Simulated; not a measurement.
Band offset of LiBr/AgCl (001) on LiBr by the potential line-up, from a (001) superlattice of 6 layers of LiBr and 6 of AgCl (both in the rock salt type), in-plane lattice that of LiBr; the cell holds Li6Br6Ag6Cl6. Offsets are the edge of AgCl less that of LiBr.

Levels used, each named beside its values: PBE (plane waves to 420 eV, PAW); HSE06 (plane waves to 420 eV, PAW). Geometries and values that name no level are of the first. Scalar-relativistic, without spin–orbit coupling; PBE gaps are too small against experiment. Its k-point mesh 6×6×1, Fermi–Dirac width 0.01 eV. HSE06 ran on meshes of its own (5×5×4); its edges and gaps are taken over the mesh and over extra points off it, mostly where PBE has its edges.

| quantity (eV) | LiBr | AgCl |
|---|---|---|
| valence edge over the bulk's mean potential (HSE06) | -0.120 | 0.935 |
| conduction edge over the same (HSE06) | 6.011 | 3.212 |

In the superlattice the mean electrostatic potential energy in AgCl lies -0.251 eV against that in LiBr (PBE).

Q: Work out the offsets and the type of alignment.

A: Valence: 0.935 − (-0.120) + (-0.251) = +0.80 eV. Conduction: 3.212 − (6.011) + (-0.251) = -3.05 eV. The junction is type I (straddling).
